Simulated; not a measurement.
Point defect W vacancy (V_W) in bcc W

Method: PBE, PAW (plane waves to 420 eV). Set-up: 54-site cell; 4×4×4 shifted k-points; start: the W site; no spin–orbit coupling; energies good to tenths of an eV; the relaxation kept the symmetry of the starting site.

Neighbours after relaxation, in Å: of the emptied site: W 2.73, W 2.73, W 2.73, W 2.73, W 2.73, W 2.73, W 2.73, W 2.73 (the whole first shell).

Formation energies E_f are those of the neutral cell. Chemical conditions: host crystal and elements as references (Δμ(W) = 0.00 eV; only phases computed here count, gases as isolated molecules at 0 K). Reference phases: W: bcc W.

```json
[
 {"charge": "0", "moment (μB)": "not spin-polarised", "point group": "Oh", "largest move off a lattice site (Å)": "0.03", "E_f, host crystal and elements as references (eV)": "3.11"}
]
```

Point groups are those of the whole cell at tolerances of 0.03 and 0.1 Å ("near" where only the looser one holds); none is given for unsettled states.

All states together cost roughly 8 core-minutes.
